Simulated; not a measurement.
The slab is Si(100) 2x1 dimer surface, one row of 4 dimers, 5 layers, bottom layer H-capped and fixed, every top atom capped by H; cell 7.7 x 15.3 Å; about 5 Å thick over the host's atoms, 24 atoms held; the lower dihydride is canted and the layers over it are shifted sideways by a few tenths of an Å, alike in all states. These are PBE-D3(BJ) (plane waves to 420 eV, PAW) values and carry that method's errors. Sampling: 2x1x1 k points. The slab states were run without spin polarisation. Slab thickness, cell and mesh are as stated and are not converged limits. All energies are electronic energies at 0 K, without vibrations. Each state was relaxed from one prepared geometry.

End state of this step: SiH2Cl2 swaps a ligand for the surface H: the ligand goes to Si, H to Si. Atoms near the product:

```
atom    x (Å)   y (Å)   z (Å)
------  -----  ------  ------
Si(33)  9.341  12.150   7.597
Si(35)  4.067  12.162   7.600
Si(36)  8.724  10.228   6.394
Si(38)  4.705  10.238   6.405
H(60)   5.101  10.744  11.091
H(61)   8.828   8.291   9.027
H(62)   8.839  12.152   9.007
H(63)   4.570  12.185   9.011
Si(a0)  6.523  10.802  10.671
Cl(a1)  4.823   8.128   9.520
Cl(a2)  7.253  12.651  11.274
H(a3)   6.671  10.715   9.192
H(a4)   7.335   9.744  11.332
```

Question: What energy does it take to move SiH3Cl into the gas, one a cell, with the surface relaxed behind it, and what are its closest contacts before it leaves?

Answer: 0.29 eV. Its closest contacts to the rest of the cell: H(a3)...H(63) 2.57 Å, H(60)...H(63) 2.59 Å, H(a3)...H(62) 2.61 Å.
